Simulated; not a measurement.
Defect: interstitial O in zinc-blende InP, neutral cell. Method: PBE, PAW (plane waves to 420 eV).

Settings: 64 host sites, the relaxed PBE lattice, one k-point at (0.250, 0.250, 0.250), smearing 0.05 eV, spin-restricted, no image-charge correction. Energies are static. PBE gaps are too small, and in this host the defect's levels may merge with the bands. The charge state is imposed; whether it is stable for some Fermi level was not computed. Sites that were not tried may lie lower.

Barriers: single points on a 2×2×2 k-point mesh shifted by half a step at the bands' geometries (they differ from the bands' own by up to 0.11 eV, and are uncertain by about as much).

Relaxed starting cell (atoms counted from 1):

```xyz
65
Lattice="11.9200 0.0000 0.0000 0.0000 11.9200 0.0000 0.0000 0.0000 11.9200" Properties=species:S:1:pos:R:3 pbc="T T T"
In    -0.3044    -0.3142     0.3163
In     0.0025     0.0028     5.9636
In    -0.0031     5.9650     0.0026
In     0.0116     5.9456     5.9924
In     5.9447     0.0069    -0.0072
In     6.0267    -0.0135     5.8912
In     5.9703     5.9882     0.0053
In     5.9731     5.9761     5.9491
P      1.4975     1.5005     4.4786
P      1.7811     1.6168    10.2194
P      1.5163     7.4077     4.5194
P      1.4917     7.4561    10.4299
P      7.4765     1.5145     4.4453
P      7.4393     1.5022    10.4261
P      7.4606     7.4651     4.4634
P      7.4393     7.4381    10.4096
In     0.0312     2.9971     2.9873
In     0.0130     2.9853     8.9276
In    -0.0158     8.8486     3.0777
In     0.0265     8.9772     8.9607
In     5.9553     2.9772     2.9608
In     6.0037     3.0229     8.9157
In     5.9535     8.9445     2.9740
In     5.9562     8.9536     8.9483
P      1.5091     4.4873     1.4820
P      1.5211     4.4687     7.4538
P      1.4683    10.3204     1.6209
P      1.5196    10.4646     7.4537
P      7.4479     4.4784     1.4865
P      7.4919     4.5056     7.4306
P      7.4432    10.4403     1.4899
P      7.4534    10.4295     7.4491
In     2.9631     0.0106     2.9709
In     3.1626     0.0589     8.7467
In     2.9944     5.9851     2.9573
In     2.9950     5.9940     8.9202
In     8.9278    -0.0003     2.9935
In     8.9206     0.0102     8.9391
In     8.9382     5.9486     2.9859
In     8.9687     5.9801     8.9353
P      4.4557     1.5043     1.4775
P      4.6122     1.5639     7.3137
P      4.4648     7.4883     1.4620
P      4.4870     7.4751     7.4370
P     10.3917     1.5356     1.5330
P     10.4313     1.4908     7.4570
P     10.4216     7.4422     1.5029
P     10.4647     7.4774     7.4625
In     3.0599     3.0799    -0.0293
In     3.0037     3.0152     5.9175
In     2.9456     8.9856    -0.0227
In     2.9833     8.9581     5.9575
In     8.9224     2.9957    -0.0215
In     8.9591     2.9823     5.9548
In     8.8794     8.8878     0.0110
In     8.9458     8.9360     5.9722
P      4.4928     4.5024     4.4399
P      4.5302     4.5382    10.3910
P      4.4714    10.4432     4.4570
P      4.4569    10.4633    10.4047
P     10.4504     4.4791     4.4754
P     10.4397     4.4723    10.4267
P     10.4280    10.4296     4.4839
P     10.3337    10.3648    10.4267
O      1.2506     0.3635    -0.8786
```

End state 1 differs by these moves (Å; atoms that move under 0.08 Å are left out):

| atom | element | Δx | Δy | Δz |
|---|---|---|---|---|
| 1 | In | 0.12 | 0.37 | -0.14 |
| 10 | P | -0.49 | 0.00 | 0.49 |
| 11 | P | -0.04 | 0.03 | -0.07 |
| 16 | P | 0.07 | -0.03 | 0.04 |
| 19 | In | 0.03 | 0.11 | -0.11 |
| 24 | In | 0.11 | -0.11 | -0.03 |
| 25 | P | -0.05 | 0.05 | 0.06 |
| 27 | P | 0.01 | 0.14 | -0.15 |
| 28 | P | -0.02 | -0.10 | -0.11 |
| 34 | In | 0.14 | -0.37 | -0.12 |
| 42 | P | -0.09 | -0.03 | 0.09 |
| 45 | P | -0.09 | 0.03 | 0.09 |
| 49 | In | -0.10 | 0.00 | 0.10 |
| 52 | In | 0.02 | -0.07 | -0.07 |
| 55 | In | 0.07 | 0.07 | -0.02 |
| 58 | P | -0.06 | -0.05 | 0.05 |
| 60 | P | 0.15 | -0.14 | -0.01 |
| 64 | P | 0.11 | 0.10 | 0.02 |
| 65 | O | 0.86 | 0.00 | -0.86 |

Question: Estimate the forward and backward barriers to end state 1 that PBE, PAW returns for this input.

Answer: forward 0.96 eV, backward 0.96 eV; at the saddle point atom 65 has neighbours P at 1.70 Å. The program found a first-order saddle point.

End state 2 differs by these moves (Å; atoms that move under 0.08 Å are left out):

```json
[
 {"atom": "1", "element": "In", "Δx": "0.11", "Δy": "0.37", "Δz": "-0.15"},
 {"atom": "10", "element": "P", "Δx": "-0.50", "Δy": "0.00", "Δz": "0.48"},
 {"atom": "11", "element": "P", "Δx": "-0.05", "Δy": "0.03", "Δz": "-0.08"},
 {"atom": "19", "element": "In", "Δx": "0.03", "Δy": "0.10", "Δz": "-0.12"},
 {"atom": "24", "element": "In", "Δx": "0.10", "Δy": "-0.10", "Δz": "-0.04"},
 {"atom": "25", "element": "P", "Δx": "-0.06", "Δy": "0.05", "Δz": "0.05"},
 {"atom": "27", "element": "P", "Δx": "0.00", "Δy": "0.14", "Δz": "-0.16"},
 {"atom": "28", "element": "P", "Δx": "-0.03", "Δy": "-0.10", "Δz": "-0.12"},
 {"atom": "34", "element": "In", "Δx": "0.14", "Δy": "-0.37", "Δz": "-0.13"},
 {"atom": "42", "element": "P", "Δx": "-0.10", "Δy": "-0.03", "Δz": "0.08"},
 {"atom": "45", "element": "P", "Δx": "-0.10", "Δy": "0.03", "Δz": "0.08"},
 {"atom": "49", "element": "In", "Δx": "-0.11", "Δy": "0.00", "Δz": "0.09"},
 {"atom": "52", "element": "In", "Δx": "0.01", "Δy": "-0.07", "Δz": "-0.08"},
 {"atom": "55", "element": "In", "Δx": "0.06", "Δy": "0.07", "Δz": "-0.02"},
 {"atom": "58", "element": "P", "Δx": "-0.07", "Δy": "-0.05", "Δz": "0.04"},
 {"atom": "60", "element": "P", "Δx": "0.14", "Δy": "-0.14", "Δz": "-0.01"},
 {"atom": "64", "element": "P", "Δx": "0.10", "Δy": "0.10", "Δz": "0.02"},
 {"atom": "65", "element": "O", "Δx": "0.84", "Δy": "0.00", "Δz": "-0.88"}
]
```

Question: Estimate the forward and backward barriers to end state 2 that PBE, PAW returns for this input.

Answer: forward 0.96 eV, backward 0.96 eV; at the saddle point atom 65 has neighbours P at 1.69 Å. The program found a first-order saddle point.
